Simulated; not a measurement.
For NbP (model structure, started from the NbAs type, I4₁md, No. 109, 4 atoms in the cell), PBE (plane waves, PAW) gives:

```
Quantity                           Value
------------------------------  --------
equilibrium lattice constant a   3.347 Å
c axis length                   11.427 Å
```

Problem. What does PBE-D3(BJ) (plane waves, PAW) give for the same quantities?

Solution. 
- lattice constant a: 3.316 Å (falls by 0.9 %)
- lattice parameter c: 11.251 Å (decreases by 1.5 %)

Changes are worked out from the printed values.

Unless a cell is named, each level is at its own relaxed cell (PBE 16.00, PBE-D3(BJ) 15.46 Å³/atom).

The program's density-functional and Hartree–Fock values are scalar-relativistic unless marked +SOC, with PAW data made under PBE.

A model structure was made by putting elements into a prototype or built by hand; it is no filed structure, need not be a known phase, and can be a saddle point held by its symmetry.
